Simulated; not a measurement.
Start from BAs in the zinc blende structure (space group F-43m, No. 216; a = 4.809 Å).

All numbers come from PBE (PAW, no spin-orbit coupling).

Carriers are added at fixed cell with a uniform background; the Fermi–Dirac width is that of 300 K.

One change was made to it. Results:

| quantity | base | after |
|---|---|---|
| gap between the host's bands | 1.21 eV | 1.24 eV |
| Fermi level relative to the doped band's edge (positive inside the band; to 0.05 eV) | – | +0.50 eV |
| gap character | indirect, Γ → a point along ⟨100⟩, about 1.1 Å⁻¹ from Γ | indirect, Γ → a point along ⟨100⟩, about 1.1 Å⁻¹ from Γ |

**Question.** Name the change that was made.
A. holes 2.0×10^21 cm⁻³
B. electrons 5.0×10^21 cm⁻³
C. holes 5.0×10^21 cm⁻³
D. electrons 1.0×10^21 cm⁻³
E. electrons 3.0×10^21 cm⁻³

**Answer.** A, holes 2.0×10^21 cm⁻³. For comparison, the gap between the host's bands in the other runs: electrons 3.0×10^21 cm⁻³ gives 1.17 eV; electrons 5.0×10^21 cm⁻³ gives 1.15 eV; holes 5.0×10^21 cm⁻³ gives 1.29 eV; electrons 1.0×10^21 cm⁻³ gives 1.20 eV.

Carriers are added with a uniform compensating background; total energy and stress of such cells depend on the potential's zero and are not compared; many-body gap narrowing is missing at this level. No phonon test of stability was made.
